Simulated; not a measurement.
Step 2 of the relaxation of Nb on the W site in bcc W, charge 0: positions (Å) and forces (eV/Å). Calculation: PBE, PAW (plane waves to 420 eV). 4×4×4 shifted k-points, no spin polarisation. The relaxation began from host sites. No random moves were made, so the site's symmetry is held.

```
54
Lattice="9.5529 0.0000 0.0000 0.0000 9.5529 0.0000 0.0000 0.0000 9.5529" Properties=species:S:1:pos:R:3:forces:R:3 pbc="T T T"
Nb     0.0000     0.0000     0.0000    0.0000    0.0000    0.0000
W      1.6250     1.6250     1.6250   -0.4711   -0.4711   -0.4711
W      0.0000     0.0000     3.1938    0.0000    0.0000   -0.1082
W      1.5956     1.5956     4.7764   -0.0651   -0.0651    0.0000
W      0.0000     0.0000     6.3591    0.0000    0.0000    0.1082
W      1.6250     1.6250     7.9279   -0.4711   -0.4711    0.4711
W      0.0000     3.1938     0.0000    0.0000   -0.1082    0.0000
W      1.5956     4.7764     1.5956   -0.0651    0.0000   -0.0651
W      0.0000     3.1953     3.1953    0.0000   -0.1281   -0.1281
W      1.5936     4.7764     4.7764   -0.0123    0.0000    0.0000
W      0.0000     3.1953     6.3575    0.0000   -0.1281    0.1281
W      1.5956     4.7764     7.9572   -0.0651    0.0000    0.0651
W      0.0000     6.3591     0.0000    0.0000    0.1082    0.0000
W      1.6250     7.9279     1.6250   -0.4711    0.4711   -0.4711
W      0.0000     6.3575     3.1953    0.0000    0.1281   -0.1281
W      1.5956     7.9572     4.7764   -0.0651    0.0651    0.0000
W      0.0000     6.3575     6.3575    0.0000    0.1281    0.1281
W      1.6250     7.9279     7.9279   -0.4711    0.4711    0.4711
W      3.1938     0.0000     0.0000   -0.1082    0.0000    0.0000
W      4.7764     1.5956     1.5956    0.0000   -0.0651   -0.0651
W      3.1953     0.0000     3.1953   -0.1281    0.0000   -0.1281
W      4.7764     1.5936     4.7764    0.0000   -0.0123    0.0000
W      3.1953     0.0000     6.3575   -0.1281    0.0000    0.1281
W      4.7764     1.5956     7.9572    0.0000   -0.0651    0.0651
W      3.1953     3.1953     0.0000   -0.1281   -0.1281    0.0000
W      4.7764     4.7764     1.5936    0.0000    0.0000   -0.0123
W      3.1882     3.1882     3.1882   -0.0036   -0.0036   -0.0036
W      4.7764     4.7764     4.7764    0.0000    0.0000    0.0000
W      3.1882     3.1882     6.3646   -0.0036   -0.0036    0.0036
W      4.7764     4.7764     7.9593    0.0000    0.0000    0.0123
W      3.1953     6.3575     0.0000   -0.1281    0.1281    0.0000
W      4.7764     7.9572     1.5956    0.0000    0.0651   -0.0651
W      3.1882     6.3646     3.1882   -0.0036    0.0036   -0.0036
W      4.7764     7.9593     4.7764    0.0000    0.0123    0.0000
W      3.1882     6.3646     6.3646   -0.0036    0.0036    0.0036
W      4.7764     7.9572     7.9572    0.0000    0.0651    0.0651
W      6.3591     0.0000     0.0000    0.1082    0.0000    0.0000
W      7.9279     1.6250     1.6250    0.4711   -0.4711   -0.4711
W      6.3575     0.0000     3.1953    0.1281    0.0000   -0.1281
W      7.9572     1.5956     4.7764    0.0651   -0.0651    0.0000
W      6.3575     0.0000     6.3575    0.1281    0.0000    0.1281
W      7.9279     1.6250     7.9279    0.4711   -0.4711    0.4711
W      6.3575     3.1953     0.0000    0.1281   -0.1281    0.0000
W      7.9572     4.7764     1.5956    0.0651    0.0000   -0.0651
W      6.3646     3.1882     3.1882    0.0036   -0.0036   -0.0036
W      7.9593     4.7764     4.7764    0.0123    0.0000    0.0000
W      6.3646     3.1882     6.3646    0.0036   -0.0036    0.0036
W      7.9572     4.7764     7.9572    0.0651    0.0000    0.0651
W      6.3575     6.3575     0.0000    0.1281    0.1281    0.0000
W      7.9279     7.9279     1.6250    0.4711    0.4711   -0.4711
W      6.3646     6.3646     3.1882    0.0036    0.0036   -0.0036
W      7.9572     7.9572     4.7764    0.0651    0.0651    0.0000
W      6.3646     6.3646     6.3646    0.0036    0.0036    0.0036
W      7.9279     7.9279     7.9279    0.4711    0.4711    0.4711
```

The cell's energy here lies 0.16 eV above the relaxed end, reached after 3 steps.
